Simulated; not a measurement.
The starting structures come from a database of crystals and need not be the phases stable at ambient conditions.

By PBEsol, the system below comes out a metal.

Number of open channels a spin (the run has no spin polarisation) at the Fermi level over the two-dimensional zone of Li (P6_3/mmc, hcp (Mg type), not sure to be the ambient phase, 2 atoms a cell, 20.1 Å³ an atom), current along the normal of (001), in fractions of the in-plane reciprocal vectors; no spin-orbit coupling.

These are PBEsol (plane waves, PAW) values and carry that method's errors.

```
|999999999999999999990009999999999000|
|999999999999999999999900000000000000|
|999999999999999999999999000000000009|
|999999999999999999999999990000000009|
|999999999999999999999999999000000009|
|999999999999999999999999999990000009|
|999999999999999999999999999999000009|
|999999999999999999999999999999990009|
|999999999999999999999999999999999009|
|999999999999999000099999999999999900|
|999999999999990000000999999999999990|
|999999999999999000000099999999999999|
|999999999999999900000099999999999999|
|900999999999999999000099999999999999|
|900099999999999999990999999999999999|
|990009999999999999999999999999999999|
|990000999999999999999999999999999999|
|990000009999999999999999999999999999|
|990000000999999999999999999999999999|
|990000000009999999999999999999999999|
|990000000000999999999999999999999999|
|900000000000000999999999999999999999|
|900000000000000099999999999999999999|
|999999999999999999999999999999999999|
```
Scale: ten equal steps from 0 (start of '0') to 1 (end of '9'), in the order '0123456789'; x runs from -0.500 to 0.472, y from -0.500 (bottom) to 0.472 (top).

The cell's area is 7.87 Å². Estimate the mean number of channels and the conductance per area of one spin.

Mean 0.80 channels, 20 % of the zone closed; G/A = 3.874 × 10⁻⁵ S × 0.80 / 7.87 Å² = 0.39 × 10¹⁵ S/m².
